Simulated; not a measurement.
Starting structure for Co on the 1x1 (100) surface of monoclinic ZrO2 (cut with top plane 2 O), one in a 1x1 cell, started at the site 'bridge O-O (span 5.4 Å)'.

Host crystal: monoclinic ZrO2, with a band gap (PBE, scalar-relativistic without spin-orbit coupling).

```
CELL_PARAMETERS angstrom
      5.24177     0.00000     0.00000
      0.00000     5.37884     0.00000
      0.00000     0.00000    29.00000
ATOMIC_POSITIONS crystal
  O  0.19624 0.87249 0.33776
  O  0.30376 0.37249 0.33776
  Zr 0.07348 0.16444 0.37438
  Zr 0.42652 0.66444 0.37438
  O  0.74107 0.90195 0.40069
  O  0.75893 0.40195 0.40069
  O  0.24260 0.43749 0.42438
  O  0.25740 0.93749 0.42438
  Zr 0.55443 0.17422 0.45111
  Zr 0.94557 0.67422 0.45111
  O  0.66766 0.50149 0.48762
  O  0.83234 0.00149 0.48762
  O  0.16766 0.67438 0.51238
  O  0.33234 0.17438 0.51238
  Zr 0.05443 0.00165 0.54889
  Zr 0.44557 0.50165 0.54889
  O  0.74260 0.73839 0.57562
  O  0.75740 0.23839 0.57562
  O  0.24107 0.27393 0.59931
  O  0.25893 0.77393 0.59931
  Zr 0.57348 0.01144 0.62562
  Zr 0.92652 0.51144 0.62562
  O  0.69624 0.30339 0.66224
  O  0.80376 0.80339 0.66224
  Co 0.25000 0.05339 0.71465
```

Computed with PBE (plane waves to 420 eV, PAW).

Model: 25-atom slab, 9.4 Å thick at the start under the adsorbate (thin: gaps and levels are the slab's own), 4x4x1 mesh, Fermi-Dirac 0.01 eV, dipole correction, 12 atoms held, the rest relaxed; no symmetry held; spin-polarised, no spin-orbit, no U, no dispersion correction. Held atoms (counted from 1): 1, 2, 3, 4, 5, 6, 7, 8, 9, 10, 11, 12.

### Question
Which atoms move most when this structure relaxes, how far, and what energy is gained?

### Answer
the energy falls by 1.26 eV. The run ends with a moment of 3.0 μB a cell. At the end it is bonded to 2 O + 3 Zr. In PBE it is, or lies within 0.03 eV of, the lowest of the starts that converged. Moves over a fifth of the largest (Å, atoms counted from 1):

```csv
atom,Δx,Δy,Δz
Co25,-1.13,0.05,-0.86
```

Path of the relaxation:

| step | E − E_final (eV) | largest force component (eV/Å) |
|---|---|---|
| 1 | 1.263 | 0.923 |
| 3 | 0.936 | 0.713 |
| 5 | 0.424 | 1.015 |
| 7 | 0.175 | 0.369 |
| 9 | 0.025 | 0.270 |
| 11 | 0.003 | 0.068 |
| 13 | 0.001 | 0.062 |
| 15 | 0.000 | 0.024 |
